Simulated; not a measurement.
Thermal properties of Hf (hcp (Mg type), P6_3/mmc) at 300 K from quasi-harmonic approximation (plane waves, PAW), with PBEsol, for two phonon meshes and two pressures. The first row is the reference, at zero pressure. Spin-orbit coupling is not included.

```json
[
 {"run": "PBEsol", "q mesh / k mesh": "4×4×3 / 12×12×9", "V (Å³/atom)": "21.75", "α_a (10⁻⁶/K)": "5.3", "α_c (10⁻⁶/K)": "8.1", "bulk modulus B_T (GPa)": "110", "γ": "1.08", "C_P (J/mol/K)": "25.1"},
 {"run": "PBEsol, coarser phonon mesh (3×3×2)", "q mesh / k mesh": "3×3×2 / 12×12×8", "V (Å³/atom)": "21.75", "α_a (10⁻⁶/K)": "7.0", "α_c (10⁻⁶/K)": "7.2", "bulk modulus B_T (GPa)": "111", "γ": "1.23", "C_P (J/mol/K)": "25.1"},
 {"run": "PBEsol, pressure 15 GPa", "q mesh / k mesh": "4×4×3 / 12×12×9", "V (Å³/atom)": "19.42", "α_a (10⁻⁶/K)": "?", "α_c (10⁻⁶/K)": "5.6", "bulk modulus B_T (GPa)": "?", "γ": "0.70", "C_P (J/mol/K)": "24.8"}
]
```

**Question.** Fill in the missing entries.

**Answer.** 
- PBEsol, pressure 15 GPa, α_a (10⁻⁶/K): 1.9
- PBEsol, pressure 15 GPa, bulk modulus B_T (GPa): 157

The crystal is held in this phase throughout; melting and phase transitions are not modelled.

The expansion coefficients depend strongly on the phonon mesh, as the first two rows show, and their convergence beyond 4×4×3 was not tested.

The PAW data sets were generated under PBE and are used here with PBEsol.

The program is a code for electronic structure.
